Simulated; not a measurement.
The reference is BP in the zinc blende structure (space group F-43m, No. 216; a = 4.548 Å). Axes: x, y, z lie along the cube axes.

Level of theory: plane-wave PAW DFT at the PBE level (unnamed code 420 eV), scalar-relativistic without spin-orbit coupling.

Before the change:

| Property | Result |
|---|---|
| Volume per atom | 11.76 Å³ |

Now apply this change: tensile biaxial strain of 3.00 % in the plane normal to [001], as in epitaxy on a mismatched substrate; the out-of-plane cell vector and the atoms relax.

Question: Predict the new volume per atom.

Answer: The volume per atom grows by 0.555 Å³, from 11.76 Å³ to 12.32 Å³.

Question: What happens to the energy relative to the base?

Answer: The energy rises by 24 meV/atom.

Stability against distortions was not tested.
